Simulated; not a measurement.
System: Cl vacancy in LaCl3 (P6_3/m) (charge state +1). Level of theory: PBE, PAW (plane waves to 420 eV).

Settings: 64 host sites, the relaxed PBE lattice, the Γ point alone, smearing 0.01 eV, spin-restricted, no image-charge correction. Static, classical nuclei. Spin-orbit coupling is left out. The charge state is imposed; whether it is stable for some Fermi level was not computed. Forms of the defect that were not tried may lie lower.

Barriers: single points on a 2×2×2 k-point mesh shifted by half a step along c at the bands' geometries.

The step: one Cl atom jumps into the vacancy from a nearby Cl site. Atoms about the jump, Cartesian Å from the middle of the jump, before and after:

```csv
atom,x0,y0,z0,x1,y1,z1
Cl1,1.27,-0.23,-1.04,-1.27,0.23,1.04
La2,0.69,-2.21,1.07,0.36,-2.24,1.16
Cl3,-1.49,-1.98,-0.88,-1.46,-2.25,-1.12
Cl4,-1.47,0.30,-3.31,-1.27,0.23,-3.28
Cl5,3.11,1.76,1.07,3.06,1.75,0.99
La6,-3.54,0.12,-1.21,-3.35,0.11,-1.12
Cl7,-2.21,2.76,-1.09,-2.17,2.85,-1.12
Cl8,1.27,-0.23,3.18,1.23,-0.36,3.26
Cl9,3.51,-1.70,1.07,3.20,-1.52,0.83
La10,0.42,-1.98,-3.31,0.36,-2.24,-3.41
```

Task: Where do these atoms stand at the saddle point, and how high is it?

Result: 
```tsv
atom	x	y	z
Cl1	0.17	0.12	-0.26
La2	0.50	-2.22	1.06
Cl3	-1.66	-2.40	-1.15
Cl4	-1.40	0.26	-3.36
Cl5	3.10	1.77	1.04
La6	-3.32	0.04	-1.20
Cl7	-2.17	2.81	-1.13
Cl8	1.22	-0.30	3.25
Cl9	3.35	-1.59	0.93
La10	0.29	-2.14	-3.37
```
It lies 0.50 eV above the start and 0.50 eV above the end. The program found a first-order saddle point.
